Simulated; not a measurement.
O on the 1x1 (110) surface of 3C silicon carbide (cut with top plane C + Si), one in a 2x2 cell, started at the site 'bridge C-Si (span 3.9 Å)'

Computed with r2SCAN, at the PBE geometry (plane waves to 500 eV, PAW).

Slab: 49 atoms, 7.7 Å thick at the start under the adsorbate (thin: gaps and levels are the slab's own); k 3x3x1, smearing 0.01 eV, dipole-corrected; single point; no symmetry held, on the structure that PBE left; spin-polarised, no spin-orbit, no U, no dispersion correction. The starting moment vanished. The program's check for a lower electronic state was not made. At the end it is bonded to C. In PBE it is, or lies within 0.03 eV of, the lowest of the starts that converged; the order may differ at this level.

The adsorption energy against ½ O2(g) at the same level is -165 kJ/mol. The change of the step from the bottom to the top vacuum level, against the clean slab is 0.32 eV, the height of the binding atom over the mean of the host atoms within 0.3 Å of the top one is 0.795 Å and the magnetic moment of the cell is 0.00 μB. The nearest host atoms of the binding atom is C at 1.34 Å, Si at 2.47 Å, Si at 2.78 Å. The note is in the relaxation the adsorbate left its starting site by 0.9 Å and the cost is about 27 core-minutes (a rough figure).

A negative adsorption energy means that the adsorbate is more stable on the surface than in its reference.
